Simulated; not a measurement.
# Hf2Si (model structure, started from the Ni2In type, P6₃/mmc, No. 194, 6 atoms in the cell): properties by level of theory

```
level (code)         lattice constant a (Å)  c axis length (Å)  enthalpy of formation (eV/atom)
-------------------  ----------------------  -----------------  -------------------------------
PBE                          4.745              5.691                           -0.460
PBEsol                       4.693              5.617                           -0.538
PBE-D3(BJ)                   4.696              5.627                           -0.535
```

The program's density-functional and Hartree–Fock values are scalar-relativistic unless marked +SOC, with PAW data made under PBE.

A model structure was made by putting elements into a prototype or built by hand; it is no filed structure, need not be a known phase, and can be a saddle point held by its symmetry.

The program is an electronic-structure code.
